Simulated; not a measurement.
Consider B vacancy in ZrB2 (P6/mmm), neutral cell. The step: a nearby B atom hops onto the vacant site; the atom moves 2.05 Å along (-0.37, -0.75, 0.00) of the unit cell; the moving atom starts with neighbours 2 B at 1.78 Å and ends with 2 B at 1.78 Å. DFT values are from the program (plane-wave PAW, 420 eV unless said) in a cell of 81 host sites, spin-restricted, static, with no finite-size correction. Forms of the defect that were not tried may lie lower. For the PBE band: the saddle point's order was not checked, and it lies on a symmetry element of the cell, where a band can be held.

```csv
Level,Forward barrier (eV),Cost of the band or of the saddle's single point
"CHGNet universal potential (has no charge state), its own band",1.94,-
"PBE, a 2×2×2 k-point mesh shifted by half a step along c, band relaxed",1.92,about 60 core-minutes (a rough figure)
"PBE, a 3×3×3 k-point mesh shifted by half a step along c, same geometries",1.93,roughly 8 core-minutes
"r2SCAN at 500 eV, a 2×2×2 k-point mesh shifted by half a step along c, same geometries",…,very roughly 7 core-minutes
```

Fill in the missing entries.


- r2SCAN at 500 eV, a 2×2×2 k-point mesh shifted by half a step along c, same geometries, Forward barrier (eV): 2.02

The program is an electronic-structure code.
